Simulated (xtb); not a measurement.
xtb 6.7.1, GFN1-xTB: Si(H)2(NHtBu)2 anion (CC(C)(C)N[SiH2]NC(C)(C)C), charge -1, multiplicity 2, 33 atoms. The geometry is a generated start, not checked to be a minimum at this level.

```
Quantity                  Result
-----------------  -------------
run flags                 --grad
method                  GFN1-xTB
--acc                1 (default)
--etemp (K)        300 (default)
basis functions               94
valence electrons             69
```

Charge -1 and multiplicity 2 are set for this test and not shown to be the ground state. GFN-xTB has no spin term: --uhf 1 sets the occupations alone.

One run each on 1 thread. Values of broydamp tried: 0.02, 0.05, 0.1, 0.2, 0.4 (default), 0.6, 0.8, 1.

Problem. Predict the course of the SCC iterations along this series.

Solution. Fewest SCC iterations, within one of each other: 0.2 with 13, 0.4 (default) with 12, 0.6 with 13. The count rises to 20 at 0.02. All converge to one solution.

```
broydamp       SCC iterations            end
-------------  --------------  -------------
0.02                       20  same solution
0.05                       20  same solution
0.1                        16  same solution
0.2                        13  same solution
0.4 (default)              12  same solution
0.6                        13  same solution
0.8                        15  same solution
1                          17  same solution
```
